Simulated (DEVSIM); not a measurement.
Device: TiN/SiO2/p-Si capacitor, at 300 K.

Layer 1 from the left is SiO2, thickness (nm) 4.10. Layer 2 from the left is Si, thickness (nm) 5200, Na (cm⁻³) 1.2e16.

Metal gate on the left, work function 4.7 eV. Fixed charge at the semiconductor interface 0 cm⁻² (in units of +e); no interface traps.

This is a model device: material constants are rounded textbook-type values typed into the input, and sizes, dopings and lifetimes were drawn at random. Values at 300 K.

SiO2: gap (eV) 9, affinity (eV) 0.9, permittivity 3.9. Si: gap (eV) 1.124, affinity (eV) 4.05, permittivity 11.7, Nc (cm⁻³) 2.86e19, Nv (cm⁻³) 3.1e19.

Simulated with DEVSIM: 1D Poisson equation in equilibrium, Boltzmann statistics, complete ionisation; no quantum confinement or tunnelling. Metal contacts follow the ideal Schottky-Mott rule: no Fermi-level pinning, no interface dipoles.

**Question.** What does the simulation give for the flat-band voltage?

**Answer.** flat-band voltage -0.27 V.
